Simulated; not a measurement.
**Energy of TiO2 (space group No. 60) less that of anatase TiO2 (metastable phase), by level of theory**

No measured value is used here.

```
level (code)           value (meV/atom)
---------------------  ----------------
LDA                          2
PBE                         27
PBE-D3(BJ)                   0
PBE-D4                       4
r²SCAN+rVV10                -7
HSE06                       30
PBE0                        27
```

LDA, PBE, PBE-D3(BJ), PBE-D4, r²SCAN+rVV10: the relaxation could not lower the start's symmetry, so the cell can be a saddle point above a distorted one. Values are at the level's own equilibrium cell; HSE06 at the r²SCAN cell for the No. 60 phase but at the relaxed HSE06 cell for anatase, which tilts the difference somewhat towards anatase; PBE0 at the r²SCAN cell. The program's density-functional and Hartree–Fock values are scalar-relativistic unless marked +SOC, with PAW data made under PBE.

The program is a quantum-chemistry and plane-wave code.
